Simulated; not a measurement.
The reference is Ge$_{2}$Sb$_{2}$Te$_{5}$ (Petrov stacking, with Ge rather than Sb next to the outer Te layers at the van der Waals gap; space group P-3m1, No. 164; a = 4.142 Å, c = 16.684 Å).

Computed with PBEsol-D3(BJ)/PAW, no spin-orbit coupling.

For the base:

| Quantity | Result |
|---|---|
| Density | 6.88 g/cm³ |
| Shortest interatomic distance | 278.2 pm |

It is then changed as follows: a hydrostatic pressure of 4.2 GPa.

Problem. What happens to the density and shortest interatomic distance?

Solution. The density grows by 0.51 g/cm³ (6.88 g/cm³ → 7.39 g/cm³); the shortest interatomic distance drops by 4.5 pm to 273.7 pm.

Load acts through the strain it causes; cell and atoms are relaxed under it. Stability against distortions was not tested. All final runs are without spin polarisation. The D3 term's C6 switches between coordination references near this geometry, which can add small steps to energies.
